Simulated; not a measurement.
A computed series for KNbO3: response to strain

Consider KNbO3 in the cubic perovskite structure (space group Pm-3m, No. 221; a = 3.9963 Å). Axes: x, y, z lie along the cube axes.

Strains are applied to the cell and any free atomic positions relax; under biaxial strain the out-of-plane vector relaxes too.

Computed with plane-wave PAW DFT at the r2SCAN level (unnamed code 500 eV), spin-orbit coupling left out, earlier PAW set.

Candidates:
(a) biaxial strain −0.99 %, plane normal [001], relaxed out of plane
(b) isotropic strain −1.17 %
(c) isotropic strain +5.32 %

Notes on the quantities. energy relative to the base: free energy F.

Order them by energy relative to the base, highest first.

(c) isotropic strain +5.32 % (+165 meV/atom), (b) isotropic strain −1.17 % (+10 meV/atom), (a) biaxial strain −0.99 %, plane normal [001], relaxed out of plane (+3.8 meV/atom)

No phonon test of stability was made. Many cubic perovskites are stable only at high temperature; tilts and polar distortions were not tested. This is not the structure that KNbO3 has at room temperature and ambient pressure.
